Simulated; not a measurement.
Input:

```
CELL_PARAMETERS angstrom
      0.00000     6.01645     6.35759
      6.01645     0.00000     6.35759
      6.01645     6.01645     0.00000
ATOMIC_POSITIONS crystal
  Cs 0.25000 0.25000 0.25000
  Cs 0.75000 0.75000 0.75000
  Sn 0.00000 0.00000 0.00000
  I  0.75836 0.24164 0.24164
  I  0.24164 0.75836 0.75836
  I  0.24164 0.75836 0.24164
  I  0.75836 0.24164 0.75836
  I  0.23089 0.23089 0.76911
  I  0.76911 0.76911 0.23089
```

No spin polarisation.

Method: plane-wave PAW DFT at the PBE level (unnamed code 420 eV), without spin-orbit coupling, earlier PAW set. Settings: 5×5×5 k-points, 0.05 eV Fermi–Dirac smearing.

Problem. What is the computed valence-band top at Γ (three highest levels, from the VBM)?

Solution. 0.00, -0.17, -0.17 eV.

Problem. What is the computed electron mass?

Solution. 0.33 mₑ along z, 0.31 mₑ across (at Γ).

Problem. What space group does the calculation give?

Solution. I4/mmm (No. 139).

Problem. Predict the gap character.

Solution. Direct at Γ.

Spin-orbit coupling, missing from the scalar runs, can matter with I. The cells carry an imposed strain or load. Masses are band curvatures over ±0.01 Å⁻¹ around the edge. Whether these cells are dynamically stable was not tested. The cell was made from Cs2SnI6 (space group Fm-3m, No. 225) by this change: uniaxial strain ε_zz = +5.67 %. The zero or small gap of Cs2SnI6 can change with the level of theory.
